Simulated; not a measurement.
## A computed series for ZnF2: response to strain

Base system: ZnF2 in the rutile structure (space group P4_2/mnm, No. 136; a = 4.801 Å, c = 3.175 Å).

Strains are applied to the cell and any free atomic positions relax.

Calculations: PBE/PAW, spin-orbit coupling left out.

| change | volume per atom | electron mass |
|---|---|---|
| base | 12.20 Å³ | 0.41 mₑ along c, 0.45 mₑ across (at Γ) |
| isotropic strain −3.00 % | 11.13 Å³ | 0.42 mₑ along c, 0.45 mₑ across (at Γ) |
| isotropic strain −2.40 % | 11.34 Å³ | 0.41 mₑ along c, 0.45 mₑ across (at Γ) |
| isotropic strain −1.80 % | 11.55 Å³ | 0.41 mₑ along c, 0.45 mₑ across (at Γ) |
| isotropic strain −1.20 % | 11.76 Å³ | 0.41 mₑ along c, 0.45 mₑ across (at Γ) |
| isotropic strain −0.60 % | 11.98 Å³ | 0.41 mₑ along c, 0.45 mₑ across (at Γ) |

The levels and masses belong to the bands next to the band gap. Masses are band curvatures over ±0.01 Å⁻¹ around the edge. No phonon test of stability was made.
